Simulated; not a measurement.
We consider ZnSnP2 (I-42d, No. 122, 8 atoms in the cell; start mp-4175), described by PBEsol (plane waves, PAW).

Run with plane-wave cutoff 500 eV, 10×10×10 k mesh, gaussian smearing 0.02 eV, scalar-relativistic PAW data made under PBE.

Cell (relaxed at this level):

```
CELL_PARAMETERS angstrom
     -2.81056     2.81056     5.64135
      2.81056    -2.81056     5.64135
      2.81056     2.81056    -5.64135
ATOMIC_POSITIONS crystal
  Zn 0.75000 0.25000 0.50000
  Zn 0.00000 0.00000 0.00000
  Sn 0.25000 0.75000 0.50000
  Sn 0.50000 0.50000 0.00000
  P  0.37500 0.35054 0.47554
  P  0.64946 0.12500 0.02446
  P  0.87500 0.89946 0.52446
  P  0.10054 0.62500 0.97554
```

Problem. Estimate the band gap that the calculation returns.

Solution. 
- band gap = 0.80 eV (on the SCF k mesh)

Note: the relaxation could not lower the start's symmetry, so the cell can be a saddle point above a distorted one.

Spin–orbit coupling is not included.

Static lattice: no zero-point or thermal effects.

It cost around 4 core-minutes (rough) of CPU time.

A start named mp-… is a Materials Project structure, which need not be a measured phase.
